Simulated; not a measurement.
Amorphous germanium oxide (Ge$_{20}$O$_{40}$), 60 atoms at 3.38 g/cm³, one PBE-relaxed geometry, zone centre. Methods: PBE, scalar-relativistic without spin-orbit coupling; r2SCAN, scalar-relativistic without spin-orbit coupling. Plane waves to 420 eV (r2SCAN 500 eV). At PBE the levels at the filled edge of the gap are localised (band-tail or defect states), and the nearest spread-out levels lie 2.6 eV apart at the zone centre. All rungs ran without spin polarisation.

It comes from a melt-quench run on a machine-learned potential (CHGNet), relaxed afterwards by DFT. O atoms were pushed apart under 1.9 Å during the dynamics, to hinder bonds among them. The hot cell started wider than the set density and was brought back towards it in steps. It is the lowest in DFT energy of 2 quenches. It is a model cell: composition and starting density were chosen by hand, and all elements were melted together. No dispersion term was used. A short ab initio anneal came between quench and relaxation. Its density started from a set value of 3.51 and ended at 3.38 g/cm³. The quench (nominally 170 K/ps over its main leg) was far faster than any real one, so the model tends to hold more defects than a real film. Values belong to this one cell and scatter from quench to quench. The volume was free in the relaxation, at fixed shape. Stress components on the final sampling reach 1.1 GPa.

The relaxation ran on the zone centre alone. At PBE the level gap is 1.79 eV on a 2×2×2 Γ-centred mesh, and the spacing at the zone centre alone 1.78 eV.

Q: What zone-centre spacing does r2SCAN give, roughly?

A: 2.33 eV (+0.55 eV against PBE).

The highest filled and the lowest empty state spread over these numbers of atoms (participation numbers): PBE: 3.2 and 41.0; r2SCAN: 3.2 and 40.1.
